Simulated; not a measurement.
The parent structure is InP in the wurtzite structure (space group P6_3mc, No. 186; a = 4.149 Å, c = 6.810 Å; a model cell, its experimental status unchecked).

Now apply this change: Ag takes the place of In on all its sites, then cell and atoms are relaxed.

Levels (PAW): PBEsol (420 eV, without spin-orbit coupling); r2SCAN (500 eV, scalar-relativistic without spin-orbit coupling).

The geometry is relaxed with PBEsol.

* **PBEsol pressure**: 0.0 GPa

How does going to r2SCAN change the pressure?

The pressure goes from zero to 2.8 GPa.

Single points use the geometry relaxed with PBEsol. Their cutoffs differ, which shifts pressures a little. Stability against distortions was not tested. As relaxed here, AgP is a hypothetical phase, not in the database extracts checked. All final runs are without spin polarisation. AgP (to P6_3/mmc) changed shape or symmetry markedly on relaxing and may have left the parent's structure type. This is not the structure that InP has at room temperature and ambient pressure.
